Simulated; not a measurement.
Abridged output:

```
Pseudopotential: Ta, paw, valence charge 13
Pseudopotential: O, paw, valence charge 6
Crystal: 7 atoms, lattice volume = 76.719 Å³
Basis set: ecut = 420 eV, 1519 PW (Γ), exchange–correlation on 54×54×80 points (8 copies of the dense FFT grid, shifted against one another)
Bands: 35, of which v1, the nominal top of the filled ones, is band 28 counted from 1 (27 counted from 0)
Symmetry: 2 space group operations
k-points: 160 of 567 (time reversal used)
Functional: x = pbesol(κ = 0.804, μ = 0.12345679012345678), c = pbesol(β = 0.046)
SCF iter   1: F=—  HF=-22422.118102 eV  |F-HF|=—  |Δ(HF+E_count)|=         —  Δρ=1.99e-2  dr2=2.57e-1  ethr=1.77e-3  ⟨swp⟩=6.0  Hψ=23290  notcnv=0
SCF iter   2: F=—  HF=-22422.068563 eV  |F-HF|=—  |Δ(HF+E_count)|=   4.95e-2  Δρ=5.95e-3  dr2=1.89e-2  ethr=4.59e-4  ⟨swp⟩=2.1  Hψ=9821  notcnv=0  defer=305
SCF 1 converged in 11 iterations: F = -22422.066091 eV  dr2 = 4.45e-11
SCF converged after 11 iterations
Free energy (F): -22422.066091 eV
Internal energy: -22422.066091 eV  (E = F + TS)
E sigma→0 (E₀):  -22422.066091 eV
Fermi energy:    12.183199 eV
--- Forces (eV/Å), atoms counted from 1 ---
  atom   1  Ta    -0.00023711     0.00017616    -0.00108535
  atom   2  Ta     0.00023711     0.00017616     0.00108535
  atom   3  O      0.00003725    -0.00028519     0.00019508
  atom   4  O     -0.00003725    -0.00028519    -0.00019508
  atom   5  O     -0.00084563    -0.00008226     0.00040006
  atom   6  O      0.00084563    -0.00008226    -0.00040006
  atom   7  O      0.00000000     0.00038500    -0.00000000
--- Stress (GPa, compression-positive) ---
       -0.007825      -0.000000       0.004046
       -0.000000      -0.004994      -0.000000
        0.004046      -0.000000      -0.002070
  P = ⅓ Tr σ = -0.0050 GPa (-0.050 kbar)
```

**Question.** What was computed, and what are the main results?

**Answer.** Ta2O5, 7 atoms in the cell, with Kohn–Sham DFT with the PBEsol functional, run with PAW and 420 eV plane waves, scalar-relativistic without spin-orbit coupling. The last SCF converged to F = -22422.066091 eV, or -3203.1523 eV per atom, at a pressure of -0.005 GPa. The total energy compares only with runs of the same code, potentials and settings.

With Ta present, leaving out spin-orbit coupling can change the band edges. Whether these cells are dynamically stable was not tested. The cell is Ta$_{2}$O$_{5}$ (space group C2, No. 5; a cell from a computed database, its experimental status unchecked).
